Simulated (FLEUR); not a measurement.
Input and output of a self-consistent single point for HgTe (F-43m, 2 atoms in the cell) (FLEUR).

Computed with PBE, all-electron FLAPW (FLEUR), scalar-relativistic valence.

The change in words: lattice scaled by 0.98. Reference geometry:
```yaml
crystal:
  lattice:
    - [0.00000, 3.34526, 3.34526]
    - [3.34526, 0.00000, 3.34526]
    - [3.34526, 3.34526, 0.00000]
  atoms:
    - { symbol: Hg, position: [0.00000, 0.00000, 0.00000] }
    - { symbol: Te, position: [0.25000, 0.25000, 0.25000] }
```

Reference input (self-consistent single point, DFT, PBE, all-electron FLAPW (FLEUR), scalar-relativistic valence): Kmax = 4.5 1/bohr; GmaxXC = 22.5 1/bohr; xcFunctional = pbe; jspins = 1; l_soc = F; mode = gauss; fermiSmearingEnergy = 0.00734986 Htr; mesh (inpgen div1-3) = 7 7 7; inpgen gamma flag = false; Gmax = 22.5 1/bohr; numbands = 0; maxIterBroyd = 25. This run's input differs from it in these lines:

```diff
@@ -3,5 +3,5 @@
 &input film=f /
-0.0000000000 3.3452570000 3.3452570000
-3.3452570000 -0.0000000000 3.3452570000
-3.3452570000 3.3452570000 0.0000000000
+-0.0000000000 3.2783520000 3.2783520000
+3.2783520000 0.0000000000 3.2783520000
+3.2783520000 3.2783520000 -0.0000000000
 1.8897261246
@@ -43,5 +43,5 @@
          <bravaisMatrix>
-            <row-1>    0.0000000000000000     6.3216195464010223     6.3216195464010223</row-1>
-            <row-2>    6.3216195464010223     0.0000000000000000     6.3216195464010223</row-2>
-            <row-3>    6.3216195464010223     6.3216195464010223     0.0000000000000000</row-3>
+            <row-1>    0.0000000000000000     6.1951874200346584     6.1951874200346584</row-1>
+            <row-2>    6.1951874200346584     0.0000000000000000     6.1951874200346584</row-2>
+            <row-3>    6.1951874200346584     6.1951874200346584     0.0000000000000000</row-3>
          </bravaisMatrix>
```

Log, with long lists cut:

```
 Iteration:     1   Distance:       8.03838568 me/bohr^3
 Iteration:     2   Distance:       7.44300753 me/bohr^3
 Iteration:     3   Distance:       3.98742344 me/bohr^3
 Iteration:     4   Distance:       1.03679976 me/bohr^3
 Iteration:     5   Distance:       0.82513438 me/bohr^3
   [... 6 lines left out ...]
 Iteration:    12   Distance:       0.00014022 me/bohr^3
 Iteration:    13   Distance:       0.00007017 me/bohr^3
 Iteration:    14   Distance:       0.00001595 me/bohr^3
 Iteration:    15   Distance:       0.00000162 me/bohr^3
 Run finished successfully
 Stop message:
   Structural relaxation: Done

[file out, last iteration]
             iter=     16
[...]
          total density-effective poten   -4.6125114194E+04
          total charge density-energy d   -5.4991786139E+02
 Updated energy parameters for spin:           1
[...]
 fermi energy and band-weighting factors:
    0.775478

[...]
FERMIE:
          first approx. to ef    (T=0)  :   0.191682 htr   (energy of the highest occ. eigenvalue)
          number of occ. states  (T=0)  :        630
          first approx. to seigv (T=0)  : -55.718778 htr
          sum of weights of occ. states :  21.000000
          sum of semicore charge        :   0.000000 e
          fermi energy=   0.19540 har   work function=  -5.31697 ev
          number of valence electrons=  42.00000
   [... lines left out ...]
          total moment                 =     0.00000
 Direct bandgap for spin            1 :    3.2563822558126509E-002  Htr
 ---->    free energy=                    -26458.6907397236 htr
   [... lines left out ...]
      extrapolation for T->0
 ---->    total electron energy=          -26458.6907397236 htr
 ***** TOTAL FORCES ON ATOMS *****
 TOTAL FORCE FOR ATOM TYPE=  1  X=  0.000   Y=  0.000   Z=  0.000
                       FX_TOT= 0.000000 FY_TOT= 0.000000 FZ_TOT= 0.000000
 TOTAL FORCE FOR ATOM TYPE=  2  X=  3.098   Y=  3.098   Z=  3.098
                       FX_TOT= 0.000000 FY_TOT= 0.000000 FZ_TOT= 0.000000
 Structural relaxation: Done
```

The run converged in 15 iterations. FLEUR gives forces in its relaxation mode, with a further iteration, so its stop message speaks of a relaxation. Against the reference run the total energy rises by 7.0 meV/atom.

The starting cell comes from a database of computed structures (which also holds hypothetical and non-ambient phases and stackings), without a prior relaxation at this level. Its lattice was rescaled by a random factor within 2.5 % of one. For this run, on top of that: lattice scaled by 0.98. Spin-orbit coupling is off. Values depend on the basis (sphere radii, cutoffs, local orbitals), which need not be converged. No gap is read from this output. The log's line on a gap gives a spacing of levels on this mesh, which the program prints for metals too.

Cost on one core of a shared machine: roughly 2.5 min.
